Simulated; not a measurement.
Functionals compared on SiH3 on the 1x1 (100) surface of rock-salt TiC (cut with top plane C + Ti), one in a 2x2 cell, started at the site 'hollow C-C-Ti-Ti', in the program (plane waves, PAW). The structure was relaxed with PBE; the other rows are single points on it, each with its references at the same level. Cutoff 420 eV (500 eV for r2SCAN).

Host crystal: rock-salt TiC, a metal or without a clear band gap (PBE).

Set-up: 36 atoms, 6.6 Å thick at the start under the adsorbate (thin: gaps and levels are the slab's own); mesh 5x5x1; 0.1 eV smearing; dipole correction on; 16 atoms held, the rest relaxed; held to the start's symmetry, so lower structures may exist; no spin, no spin-orbit, no U, no dispersion correction. At the end it is bonded to C + 2 Ti. In PBE it is, or lies within 0.03 eV of, the lowest of the starts that converged. These notes are the PBE run's. Adsorption energies are against SiH4(g) − ½ H2(g). A negative adsorption energy means that the adsorbate is more stable on the surface than in its reference.

| functional | adsorption energy (eV) | work function of the top face (eV) | change of the work function (eV) | rough cost of the single point |
|---|---|---|---|---|
| PBE | -1.12 | 3.93 | -0.52 | – |
| RPBE | -0.76 | 3.83 | -0.46 | roughly 3 core-minutes |
| r2SCAN | (withheld) | (withheld) | (withheld) | roughly 8 core-minutes |

Problem. Some entries are withheld; supply them.

Solution. 
- r2SCAN, adsorption energy (eV): -1.32
- r2SCAN, work function of the top face (eV): 3.93
- r2SCAN, change of the work function (eV): -0.58

The program is a first-principles code.
